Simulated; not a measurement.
System: theta Al₂O₃ (model structure). Method: LDA (PAW).

Numerical settings: plane-wave cutoff 500 eV, 12×12×6 k mesh (along the axes of the cell as run), gaussian smearing 0.02 eV, scalar-relativistic PAW data made under PBE.

Cell (relaxed at this level):

Space group C2/m (No. 12); a = 11.694 Å, b = 2.892 Å, c = 5.584 Å, α = γ = 90.00°, β = 104.08°

| atom | site | symmetry | x | y | z |
|---|---|---|---|---|---|
| Al | 4i | m | 0.0910 | 0.0000 | 0.7963 |
| Al | 4i | m | 0.1582 | 0.5000 | 0.3175 |
| O | 4i | m | 0.1621 | 0.0000 | 0.1098 |
| O | 4i | m | 0.1731 | 0.0000 | 0.5653 |
| O | 4i | m | 0.4952 | 0.0000 | 0.2567 |
(The calculation used a cell of 10 atoms; values per cell refer to that cell.)

Estimate the band gap that the calculation returns.


band gap: 4.84 eV (on the SCF k mesh)

Note: the relaxation could raise the start's symmetry but not lower it, so the cell can be a saddle point.

Static lattice: no zero-point or thermal effects.

Computing time: very roughly 4 core-minutes.

A model structure was made by putting elements into a prototype or built by hand; it is no filed structure, need not be a known phase, and can be a saddle point held by its symmetry.

The program is a quantum-chemistry and plane-wave code.
